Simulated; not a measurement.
Bader charge (e) of the atoms of the slab's upper half, from the top down, for a constructed model of the (100) surface of bcc Fe, ferromagnetic, with a pseudomorphic layer of Cr in the host's stacking, its moments antiparallel to those of the Fe (bottom of the slab: a bare face, its two planes held).

Method: PBE (plane waves to 420 eV, PAW).

Set-up: 7 atoms, 9.1 Å thick at the start (thin: gaps and levels are the slab's own); mesh 13x13x1; 0.1 eV smearing; dipole correction on; 2 atoms held, the rest relaxed; symmetry of the start imposed; spin-polarised, ending with about 11.1 μB a cell; orders that need a larger cell were not tried, no spin-orbit, no U. It is one candidate, not shown to be the stable structure of the face.

| atom | depth (Å) | Bader charge (e) |
|---|---|---|
| Cr7 | 0.00 | 0.33 |
| Fe6 | 1.31 | -0.35 |
| Fe5 | 2.80 | 0.02 |
| Fe4 | 4.20 | -0.02 |
